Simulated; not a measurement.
Input and output of a self-consistent single point for AlFe (P1, 2 atoms in the cell) (unnamed code).

Level of theory: PBE, PAW files (plane waves; the unnamed code).

The change in words: lattice scaled by 0.98. Reference geometry:
```
CELL_PARAMETERS angstrom
      2.84551     0.00000     0.00000
      0.00000     2.84551     0.00000
      0.00000     0.00000     2.84551
ATOMIC_POSITIONS crystal
  Al 0.00287 0.99805 0.00256
  Fe 0.49713 0.50195 0.49744
```
Moments meant for the start (each program seeds them in its own way; μB, in the order of the atoms Al Fe): 0.0 4.0.

Reference input (self-consistent single point, DFT, PBE, plane waves, PAW files): basis.ecutwfc = 30.9 Ry; kpoints.mp_grid.grid = 7 7 7; hamiltonian.xc = pbe; hamiltonian.pseudopotentials = {kind: paw} (the program's default PAW files); magnetization.spin_polarized = true; scf.occupations.method = gaussian; scf.occupations.width = 0.01 Ry. This run's input differs from it in these lines:

```diff
@@ -3,5 +3,5 @@
   lattice:
-    - [2.845510, 0.000000, 0.000000]
-    - [0.000000, 2.845510, 0.000000]
-    - [0.000000, 0.000000, 2.845510]
+    - [2.788600, 0.000000, 0.000000]
+    - [0.000000, 2.788600, 0.000000]
+    - [0.000000, 0.000000, 2.788600]
   atoms:
```

Log, with long lists cut:

```
SCF iter   1: F=—  HF=-5019.544805 eV  |F-HF|=—  |Δ(HF+E_count)|=         —  Δρ=2.87e-1 (↑2.87e-1 ↓1.71e-1)  dr2=2.64e0  dr2_m=1.02e1  M=1.000 μB ∫|m|=1.144 μB  β_m=0.30  ethr=3.10e-3  ⟨swp⟩=4.1  Hψ=23839  notcnv=0
Mixer restart at iter 1: flushing history
all-band conjugate gradients solve this SCF's bands
preconditioner: auto → none
   [... lines left out ...]
SCF iter  10: F=—  HF=-5018.519957 eV  |F-HF|=—  |Δ(HF+E_count)|=   7.63e-8  Δρ=4.36e-6 (↑2.71e-6 ↓4.36e-6)  dr2=2.50e-9  dr2_m=9.50e-10  M=0.535 μB ∫|m|=0.604 μB  β_m=0.94  ethr=3.70e-10  ⟨swp⟩=2.0  Hψ=8809  notcnv=0  defer=524
SCF iter  11: F=-5018.519957 eV  HF=-5018.519957 eV  |F-HF|=1.18e-8  |Δ(HF+E_count)|=   3.17e-9  Δρ=4.32e-6 (↑3.87e-6 ↓4.32e-6)  dr2=1.30e-8  dr2_m=5.91e-11  M=0.535 μB ∫|m|=0.604 μB  ethr=1.32e-11  ⟨swp⟩=5.5  Hψ=21606  notcnv=0
SCF 1 converged in 11 iterations: F = -5018.519957 eV  dr2 = 1.30e-8
Magnetization: 0.5354 μB (9.7677 up, 9.2323 down)
Absolute magnetization: 0.6044 μB (∫|ρ↑−ρ↓|, with the PAW one-centre terms)
Spin contamination: 0.0039 ħ² per cell (⟨S²⟩ above its minimum at these occupations)
Per-site moments (μB) at R_I (Å): [(-0.017088063673317, 0.9863789104469453), (0.5517430669187279, 0.9863789104469453)]
Free energy (F): -5018.519957 eV
Internal energy: -5018.500067 eV  (E = F + TS)
E sigma→0 (E₀):  -5018.510012 eV
Entropy (-TS):   -0.019889 eV (-9.945 meV/atom)
Fermi energy:    15.518420 eV
--- Forces (eV/Å), atoms counted from 1 ---
  atom   1  Al    -0.17111310     0.11639107    -0.15272181
  atom   2  Fe     0.17111049    -0.11638928     0.15271943
--- Stress (GPa, compression-positive) ---
       19.101414      -0.036837       0.048350
       -0.036838      19.119972      -0.032875
        0.048350      -0.032875      19.108401
  P = ⅓ Tr σ = 19.1099 GPa (191.099 kbar)
  The stress holds the Pulay correction. Without it, at fixed plane waves, as pw.x and ABINIT print it: P = 18.9992 GPa
```

The run converged in 11 iterations. Against the reference run the free energy goes up by 50.7 meV/atom, the pressure goes from 5.57 to 19.11 GPa, the largest force goes from 0.217 to 0.257 eV/Å and the size of the net moment goes from 0.30 to 0.27 μB/atom.

The starting cell comes from a database of computed structures (which also holds hypothetical and non-ambient phases and stackings), without a prior relaxation at this level. Its atoms were displaced at random from the sites of space group no. 221. For this run, on top of that: lattice scaled by 0.98. The moments shrank to a small part of their start, a low-spin state that need not be the lowest. With a pressure of about 19 GPa the cell is away from its equilibrium volume at this level. The unnamed code's pressure includes its estimate of the finite-basis (Pulay) stress.

Keys are those of the unnamed code.
